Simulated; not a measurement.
A 65-atom cell of Cl interstitial in zinc-blende CdTe, charge 0, off equilibrium (a step of a relaxation). Method: PBE, PAW (plane waves to 420 eV). 2×2×2 shifted k-points, spin-polarised from a moment of 1 μB. The relaxation began from the geometry relaxed at the charge before, with small random moves. Other starts of this defect can end lower.

```
65
Lattice="13.240 0.000 0.000 0.000 0.000 -13.240 0.000 13.240 0.000" Properties=species:S:1:pos:R:3 pbc="T T T"
Cd    -0.005    -0.009     0.007
Cd     0.059     3.301    -3.304
Cd     3.284     3.329    -0.051
Cd     3.295     0.058    -3.317
Te     1.503     5.091    -1.488
Te     1.521     1.495    -5.087
Te     5.009     1.606    -1.586
Te     5.168     5.140    -5.114
Cd    -0.124     6.704     0.144
Cd     0.023     9.921    -3.288
Cd     3.304     9.931    -0.004
Cd     3.296     6.594    -3.276
Te     1.663    11.591    -1.651
Te     1.661     8.255    -4.960
Te     4.970     8.260    -1.640
Te     4.958    11.599    -4.952
Cd    -0.117    -0.136    -6.705
Cd     0.022     3.282    -9.921
Cd     3.307     3.296    -6.583
Cd     3.309     0.005    -9.927
Te     1.657     4.959    -8.256
Te     1.663     1.645   -11.591
Te     4.960     1.637    -8.252
Te     4.959     4.954   -11.592
Cd    -0.013     6.617    -6.613
Cd    -0.003     9.932    -9.929
Cd     3.316     9.933    -6.587
Cd     3.311     6.589    -9.934
Te     1.672    11.549    -8.284
Te     1.664     8.282   -11.555
Te     4.946     8.295    -8.298
Te     4.957    11.556   -11.560
Cd     6.646    -0.041     0.048
Cd     6.600     3.312    -3.300
Cd     9.922     3.287    -0.005
Cd     9.928     0.005    -3.291
Te     8.273     4.963    -1.639
Te     8.273     1.644    -4.951
Te    11.595     1.653    -1.649
Te    11.595     4.955    -4.948
Cd     6.628     6.616     0.021
Cd     6.598     9.949    -3.284
Cd     9.924     9.934     0.004
Cd     9.943     6.589    -3.284
Te     8.289    11.566    -1.640
Te     8.302     8.300    -4.913
Te    11.570     8.286    -1.645
Te    11.546    11.524    -4.934
Cd     6.632    -0.007    -6.612
Cd     6.591     3.286    -9.936
Cd     9.941     3.285    -6.584
Cd     9.926     0.002    -9.939
Te     8.306     4.921    -8.300
Te     8.280     1.650   -11.563
Te    11.564     1.649    -8.290
Te    11.541     4.925   -11.524
Cd     6.812     6.794    -6.785
Cd     6.625     9.943    -9.934
Cd     9.923     9.926    -6.626
Cd     9.924     6.630    -9.924
Te     8.282    11.580    -8.273
Te     8.274     8.276   -11.571
Te    11.583     8.273    -8.271
Te    11.582    11.572   -11.579
Cl     3.420     3.658    -3.634
```

### Question
Which atoms (counted from 1) feel the largest forces, and how much energy is released by the end of this relaxation?

### Answer

```tsv
atom	Fx	Fy	Fz	size (eV/Å)
Te8	0.32	0.16	-0.21	0.42
Cl65	-0.30	-0.21	0.19	0.41
```
Relaxation lowers the energy by 0.55 eV.
